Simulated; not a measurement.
Base system: CdSe in the wurtzite structure (space group P6_3mc, No. 186; a = 4.383 Å, c = 7.154 Å). Axes: x lies along a and z along c of the hexagonal cell.

Method: PBE (PAW, no spin-orbit coupling).

It is then changed as follows: a free-standing slab of 4 layers (16 atoms, 4 a layer) is cut normal to the y axis, with 15 Å of vacuum and the in-plane cell held at bulk.

Task: How does this affect the gap character and excess energy per area of both faces?

Result: The gap character comes out as direct at Γ; the excess energy per area of both faces (slab less bulk energy over the cell's area: twice a surface energy) amounts to 0.48 J/m².

Slab and bulk use different k-meshes, which limits the precision of the excess energy. No phonon test of stability was made. Labels are those of the standard path for the cell's own space group.
